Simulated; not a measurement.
A 96-atom cell of Cu on the Al site in wurtzite AlN, charge +1, off equilibrium (a step of a relaxation). The numbers are results of PBE, PAW (plane waves to 420 eV), not measurements. 2×2×2 shifted k-points, spin-polarised from a moment of 3 μB. The relaxation began from the geometry relaxed at the charge before, with small random moves. Other starts of this defect can end lower.

```
96
Lattice="9.391 0.000 0.000 0.000 10.844 0.000 0.000 0.000 10.036" Properties=species:S:1:pos:R:3 pbc="T T T"
Cu     0.035     1.850     4.947
Al    -0.019     3.588     2.499
Al     1.551     0.879     2.524
Al     1.586     4.509     5.036
N      0.041     1.797     1.900
N     -0.037     3.689     4.413
N      1.638     0.850     4.418
N      1.567     4.522     1.901
Al     0.011     1.815    10.016
Al    -0.008     3.624     7.475
Al     1.555     0.900     7.486
Al     1.569     4.522    10.022
N      0.002     1.796     7.019
N     -0.003     3.626     9.424
N      1.574     0.900     9.425
N      1.564     4.562     6.925
Al     0.000     7.231     5.003
Al     0.004     9.042     2.496
Al     1.560     6.325     2.502
Al     1.588     9.922     5.047
N      0.003     7.230     1.900
N      0.017     9.014     4.381
N      1.573     6.335     4.411
N      1.571     9.938     1.891
Al    -0.005     7.232    10.027
Al     0.004     9.041     7.515
Al     1.570     6.334     7.521
Al     1.566     9.937    10.017
N     -0.003     7.228     6.919
N      0.003     9.040     9.435
N      1.564     6.331     9.437
N      1.581     9.959     6.946
Al     3.159     1.832     5.032
Al     3.124     3.614     2.504
Al     4.696     0.907     2.502
Al     4.691     4.520     5.011
N      3.130     1.808     1.899
N      3.120     3.648     4.402
N      4.714     0.917     4.415
N      4.694     4.517     1.906
Al     3.134     1.811    10.030
Al     3.133     3.618     7.519
Al     4.699     0.913     7.518
Al     4.689     4.523    10.032
N      3.135     1.779     6.939
N      3.130     3.616     9.427
N      4.701     0.910     9.434
N      4.689     4.526     6.920
Al     3.143     7.224     5.011
Al     3.133     9.034     2.496
Al     4.690     6.331     2.500
Al     4.701     9.946     5.001
N      3.125     7.228     1.902
N      3.153     9.015     4.417
N      4.695     6.330     4.412
N      4.701     9.950     1.905
Al     3.129     7.235    10.030
Al     3.136     9.033     7.516
Al     4.694     6.324     7.523
Al     4.695     9.946    10.025
N      3.130     7.231     6.928
N      3.138     9.043     9.430
N      4.694     6.330     9.428
N      4.696     9.942     6.921
Al     6.297     1.816     5.018
Al     6.255     3.626     2.498
Al     7.825     0.918     2.449
Al     7.792     4.569     5.041
N      6.264     1.814     1.893
N      6.263     3.608     4.439
N      7.777     0.881     4.428
N      7.817     4.522     1.898
Al     6.266     1.816    10.022
Al     6.253     3.620     7.517
Al     7.822     0.919     7.478
Al     7.822     4.522    10.025
N      6.243     1.813     6.896
N      6.253     3.617     9.428
N      7.828     0.913     9.429
N      7.846     4.515     6.934
Al     6.252     7.239     5.005
Al     6.269     9.046     2.496
Al     7.823     6.326     2.501
Al     7.821     9.959     5.024
N      6.263     7.234     1.906
N      6.263     9.047     4.412
N      7.810     6.354     4.417
N      7.829     9.943     1.905
Al     6.261     7.233    10.023
Al     6.264     9.038     7.521
Al     7.826     6.333     7.520
Al     7.826     9.944    10.019
N      6.255     7.237     6.928
N      6.267     9.039     9.433
N      7.824     6.328     9.432
N      7.845     9.938     6.891
```

Which atoms (counted from 1) feel the largest forces, and how much energy is released by the end of this relaxation?


| atom | Fx | Fy | Fz | size (eV/Å) |
|---|---|---|---|---|
| Al84 | 0.50 | -1.19 | -0.31 | 1.33 |
| Al11 | 0.90 | -0.25 | 0.87 | 1.27 |
| N71 | 0.71 | 0.23 | -0.96 | 1.22 |
| Al75 | -0.75 | -0.65 | 0.62 | 1.17 |
| Al65 | -1.05 | 0.49 | 0.11 | 1.16 |
| Al10 | 0.43 | 0.53 | 0.86 | 1.10 |
Relaxation lowers the energy by 0.50 eV.
